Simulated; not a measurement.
Strongest site found for O on several surfaces, against ½ O2(g).

Host crystals: rock-salt TiN, bcc Mo and fcc Au, all metals.

All values below come from PBE (plane waves to 420 eV, PAW).

Counted are starts at which the adsorbate stayed whole and on top. Thin slabs; no dispersion, zero-point or thermal terms; negative values mean binding.

```csv
"surface, area an adsorbate",bonded to,E_ads (eV),shortest bond to the host (Å)
"rock-salt TiN (100) (N + Ti on top), 36 Å²",Ti,-2.88,1.64
"rock-salt TiN (100) (N + Ti on top), 9 Å²",Ti,-1.73,1.60
"rock-salt TiN (111) (Ti on top), 8 Å²",3 Ti,[?],1.97
"rock-salt TiN (100) (N + Ti on top), 18 Å²",Ti,-2.38,1.62
"bcc Mo (110), 14 Å²",3 Mo,[?],2.03
"fcc Au (111), 30 Å²",3 Au,[?],2.11
"bcc Mo (110), 7 Å²",3 Mo,-3.71,[?]
```

Question: Complete the blanks.

Answer: 
- rock-salt TiN (111) (Ti on top), 8 Å², E_ads (eV): -5.07
- bcc Mo (110), 14 Å², E_ads (eV): -4.04
- fcc Au (111), 30 Å², E_ads (eV): -0.03
- bcc Mo (110), 7 Å², shortest bond to the host (Å): 2.00
